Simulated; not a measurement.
# Be2C: response to strain

Take Be2C (space group Fm-3m, No. 225; a = 4.311 Å) as the base. Axes: x, y, z lie along the cube axes.

Strains are applied to the cell and any free atomic positions relax.

Level of theory: PBEsol/PAW, scalar-relativistic without spin-orbit coupling.

```tsv
uniaxial strain ε_zz (%)	band gap (eV)
-3	0.64
-2.5	0.71
-2	0.79
-1.5	0.86
-1	?
-0.5	1.01
0	1.08
```

**Question.** Fit E_g = E₀ + Dε (ε in %) to the rows shown and predict the withheld row.

**Answer.** Least squares on the printed values gives E₀ = 1.08 eV, D = 147 meV per % of strain (largest residual 0.00 eV); this predicts 0.93 eV, and the run gives 0.93 eV, in agreement.

Stability against distortions was not tested.
